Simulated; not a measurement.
Base system: La₂O₃ (space group P-3m1, No. 164; a = 3.9403 Å, c = 6.1880 Å).

Now apply this change: the cell is scaled by 1.0084 in all directions; the atoms relax in the strained cell.

Levels (PAW): PBE (420 eV, without spin-orbit coupling); PBE+SOC (420 eV, noncollinear with spin-orbit coupling).

The geometry is relaxed with PBE.

| Quantity | Result |
|---|---|
| PBE lowest conduction level above the VBM at special points | M 3.79 eV; K 3.80 eV; Γ 4.12 eV; H 4.12 eV |
| PBE gap character | indirect, L → M |
| PBE smallest direct gap | 3.96 eV |

### Question
Predict the lowest conduction level above the VBM at special points, gap character and smallest direct gap from PBE+SOC.

### Answer
The lowest conduction level above the VBM at special points changes from M 3.79 eV; K 3.80 eV; Γ 4.12 eV; H 4.12 eV to M 3.78 eV; K 3.78 eV; Γ 4.11 eV; H 4.11 eV; the gap character remains indirect, L → M; the smallest direct gap is nearly the same (3.96 eV against 3.95 eV).

Single points use the geometry relaxed with PBE. Differences between runs with and without spin-orbit coupling are approximate. Whether these cells are dynamically stable was not tested.
